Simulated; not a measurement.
MgB4 (Pnma, No. 62) was calculated with r²SCAN-D4 (plane waves, PAW). In the relaxed structure an interatomic distance lies near a switch of the D4 dispersion term, which can shift the cell.

Run with plane-wave cutoff 500 eV, 8×10×6 k mesh (along the axes of the cell as run), gaussian smearing 0.02 eV, scalar-relativistic PAW data made under PBE.

Cell (relaxed at this level):

MgB₄ has the orthorhombic space group Pnma (No. 62), Pearson symbol oP20. Lattice parameters: a = 5.4596 Å, b = 4.3684 Å, c = 7.3821 Å, α = β = γ = 90.00°. Mg on 4c has 5 B at 2.356–2.459 Å and 6 B at 2.621–2.743 Å and 2 B at 2.966 Å (no clear gap to further neighbours). B1 on 4c sees 4 B at 1.698–1.810 Å and 1 Mg at 2.356 Å and 2 Mg at 2.621 Å and 2 Mg at 2.966 Å. B2 on 4c sees 6 B at 1.740–1.820 Å and 2 Mg at 2.743 Å. B3 on 8d is coordinated by 2 B at 1.677–1.698 Å and 3 B at 1.798–1.820 Å and 2 Mg at 2.407–2.459 Å and 1 Mg at 2.669 Å. (Neighbours: up to the widest gap in distance over summed covalent radii, below 1.35, at either atom; cation-cation and far metal-metal contacts left out.)

Problem. Predict the band gap.

Solution. 
- band gap: 0.46 eV (on the SCF k mesh)

Computed values are for the static lattice.
